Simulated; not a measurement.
**AlB2-type AlB2**

Computed with PBE (PAW).

Numerical settings: plane-wave cutoff 520 eV, 18×18×12 k mesh (along the axes of the cell as run), Fermi–Dirac smearing 0.1 eV, perturbation theory, force constants from a 6×6×4 q mesh, scalar-relativistic PAW data made under PBE.

Cell: relaxed at this level.

```
Item                       Value
-----------------  -------------
zero-point energy  0.092 eV/atom
```
